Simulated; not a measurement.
This concerns the energy of the reaction as written. Reaction: cell B → cell A. Negative: the products are lower in energy.

Cell A: a sheet of composition Ga2, 2 atoms, hexagonal cell of 4.33 Å (16.2 Å²), symmetry P6/mmm within 0.02 Å, 0.0 Å thick under 16 Å of vacuum, in-plane vectors relaxed; planes from bottom to top: Ga2, all atoms in one plane; a model cell; spin state with PBE: run without spin, k-point mesh 18×18×1.
```
CELL_PARAMETERS angstrom
      4.33165     0.00000     0.00000
     -2.16583     3.75132     0.00000
      0.00000     0.00000    16.00000
ATOMIC_POSITIONS crystal
  Ga 0.33333 0.66667 0.50000
  Ga 0.66667 0.33333 0.50000
```

Cell B: a sheet of composition Ga2 built as a distorted honeycomb on the in-plane lattice of Ga (Cmce) (001), a model cell not cut from that crystal, 2 atoms, rhombic cell of 4.50 Å (17.7 Å²), symmetry Cmmm within 0.02 Å, 0.0 Å thick under 17 Å of vacuum, in-plane vectors held at the crystal's; planes from bottom to top: Ga2, all atoms in one plane; spin state with PBE: run without spin, k-point mesh 12×12×1.
```
Ga
1.0
    4.49825     0.00000     0.00000
   -2.16291     3.94412     0.00000
    0.00000     0.00000    16.95428
Ga
2
Cartesian
  0.04242   2.63833   8.47711
  2.29292   1.30579   8.47718
```

All numbers come from an electronic-structure code, plane waves with PAW, its PAW set soft_1, cutoff 420 eV, 500 eV for r2SCAN. The structures are at rest with PBE, within the held lattices; other levels are single points on them. Neutral cells; Fermi-Dirac smearing of at most 0.10 eV in the solids, energies taken to zero width. The lattices are those relaxed with PBE or held as stated, so at other levels the solids can be strained, which adds to the spread. A dispersion term (D3(BJ), or D4 for r2SCAN) was computed beside these levels and is taken off wherever the name lacks it. Space groups of crystals are read within 0.01 Å. Static lattices, no vibrational contributions. The cells' k-point meshes differ in density, so the last digit is unsettled. Cell A has symmetry P6/mmm within 0.02 Å and got no random move, so less symmetric positions, which may lie lower, weren't tried. Cell B was started buckled and relaxed to the flat sheet, with symmetry Cmmm within 0.02 Å; it got no random move, so other distortions weren't tried.

### Question
What is the computed value (r2SCAN)?

### Answer
-0.14 eV, for cell B → cell A.

### Question
How does the value move with the functional?

### Answer
```csv
Functional,value (eV),less r2SCAN
PBE,-0.06,0.08
```

Both levels put cell A lower, r2SCAN by more than twice as much as PBE.
